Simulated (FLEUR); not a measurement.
Refining one setting for TiS2 (P-3m1, 3 atoms in the cell)

```
TiS2
1.0
    1.67158    -2.89527     0.00000
    1.67158     2.89527     0.00000
    0.00000     0.00000     5.58828
Ti S
1 2
Direct
  0.00000   0.00000   0.00000
  0.33333   0.66667   0.25000
  0.66667   0.33333   0.75000
```

Level of theory: PBE, all-electron FLAPW (FLEUR), scalar-relativistic valence.

The starting cell has typed, rounded lattice constants, without a prior relaxation at this level. Its lattice was rescaled by a random factor within 2.5 % of one. Spin polarisation is off, so a magnetic state, if there is one, cannot be reached. Values depend on the basis (sphere radii, cutoffs, local orbitals), which need not be converged.

Held fixed: Kmax = 4 1/bohr; GmaxXC = 16 1/bohr; xcFunctional = pbe; jspins = 1; l_soc = F; mode = hist; fermiSmearingEnergy = 0.00367493 Htr; Gmax = 16 1/bohr; numbands = 0; maxIterBroyd = 15; imix = Anderson; alpha = 0.05; precondParam = 0; minDistance = 1e-05 me/bohr^3; ctail = T; kcrel = 0; coretail_lmax = 0; theta = 0.

One setting was refined from run 1 to run 13; energies are per atom, relative to the last run.

| run | ΔF (meV/atom) | largest force (eV/Å) | k-points | basis size |
|---|---|---|---|---|
| 1 | 3923.5 | 3.814 | 1 | 379 |
| 2 | 394.3 | 0.560 | 2 | 402 |
| 3 | 102.3 | 0.542 | 6 | 402 |
| 4 | 38.2 | 0.660 | 8 | 402 |
| 5 | 38.3 | 0.660 | 9 | 402 |
| 6 | 15.8 | 0.625 | 12 | 402 |
| 7 | 6.1 | 0.603 | 24 | 402 |
| 8 | 0.42 | 0.590 | 35 | 402 |
| 9 | -0.19 | 0.587 | 50 | 403 |
| 10 | -0.32 | 0.580 | 84 | 404 |
| 11 | -0.22 | 0.576 | 126 | 407 |
| 12 | -0.09 | 0.574 | 192 | 407 |
| 13 | 0.00 | 0.574 | 293 | 403 |

### Question
Read off the table which keyword was swept, and give one series of meshes that would fit the counts of symmetry-reduced k-points. Several series may fit.

### Answer
One answer among several that fit: kpt_div, over 1 1 1, 2 2 1, 3 3 2, 4 4 2, 4 4 3, 5 5 3, 6 6 4, 8 8 4, 9 9 5, 11 11 6, 13 13 7, 15 15 8, 18 18 9 (with kpt_gamma moved along).
